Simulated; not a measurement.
SiC (wurtzite, 2H), pyramidal I {10-11} plane, cut in the gap of 0.50 Å between C and Si layers, slip along 1/3<11-23>. One fault in a tilted cell, atoms relaxed along the normal alone, height held. The relaxation kept the symmetry of its start, so a lower minimum of less symmetry isn't excluded. Γ-centred 9×5×2 mesh, Fermi-Dirac smearing of 0.05 eV. On the geometry relaxed with PBE (plane waves, PAW), PBE's highest fault energy of the shifts 1/6, 1/3, 1/2 and 2/3 is 7.61 J/m². Scalar-relativistic, no spin-orbit coupling.

Q: What does r2SCAN give on the same geometry, and which way does PBE differ? What does the single point cost against one with a GGA (PBEsol)?

A: 7.97 J/m²: PBE lies below it by 5 %. The others differ from it by -8 % (LDA), -6 % (PBEsol). A single point costs roughly 2 times PBEsol's, with plane waves to 500 eV against 420 eV, so part of the ratio is the higher cutoff. r2SCAN is a yardstick, not the exact value, and runs at PBE's lattice, where the bulk stands at -7.5 GPa in LDA, -3.4 GPa in PBEsol, -3.5 GPa in r2SCAN.
